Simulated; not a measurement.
The reference is BaSnO₃ in the cubic perovskite structure (space group Pm-3m, No. 221; a = 4.131 Å).

One thing is altered: a hydrostatic pressure of 4.2 GPa.

Levels (PAW): r2SCAN (500 eV, no spin-orbit coupling); HSE06 (420 eV, without spin-orbit coupling).

The geometry is relaxed with r2SCAN.

| Item | Value |
|---|---|
| r2SCAN lowest conduction level above the VBM at special points | Γ 1.90 eV; X 5.94 eV; R 6.10 eV |

With HSE06 at the same geometry, the lowest conduction level above the VBM at special points changes from Γ 1.90 eV; X 5.94 eV; R 6.10 eV to Γ 2.86 eV; X 7.11 eV; R 7.06 eV.

Single points use the geometry relaxed with r2SCAN. Their cutoffs differ, which shifts pressures a little. The hybrid gap comes from the SCF mesh plus the semilocal run's edge points and a few special points and is an upper bound. The levels and masses belong to the bands next to the band gap. Load acts through the strain it causes; cell and atoms are relaxed under it. Whether these cells are dynamically stable was not tested.
